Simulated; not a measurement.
Consider YN in the rock salt structure (space group Fm-3m, No. 225).

```
YN
1.0
    0.00000     2.42806     2.42806
    2.42806     0.00000     2.42806
    2.42806     2.42806     0.00000
Y N
1 1
Cartesian
  2.42806   2.42806   2.42806
  0.00000   0.00000   0.00000
```

Cartesian axes are those of the cell as printed.

Computed with PBEsol, PAW, 420 eV (spin-orbit coupling left out).

Strains are applied to the cell and any free atomic positions relax; under stress the whole cell relaxes.

One change was made to it. Results:

The volume per atom increases by 0.16 Å³, from 14.31 Å³ to 14.47 Å³; the energy grows by 4.0 meV/atom; the band gap becomes zero (base: 0.08 eV).

Problem. Which change produced these results?
(A) uniaxial strain ε_xx = +3.26 %
(B) isotropic strain +1.90 %
(C) uniaxial stress, 5 GPa tension along z
(D) uniaxial strain ε_yy = −4.08 %

Solution. C, uniaxial stress, 5 GPa tension along z. For comparison, the energy relative to the base in the other runs: uniaxial strain ε_yy = −4.08 % gives +31 meV/atom; uniaxial strain ε_xx = +3.26 % gives +14 meV/atom; isotropic strain +1.90 % gives +23 meV/atom.

A case with no gap was solved on a k-mesh chosen for an insulator, which is coarse for it. Stability under load was not tested beyond the relaxation. The base started in Pnma and relaxed to Fm-3m at this level. The final runs are not spin-polarised. Gaps under 0.05 eV, about the width of the smearing, are given as zero. The zero or small gap of YN can change with the level of theory.
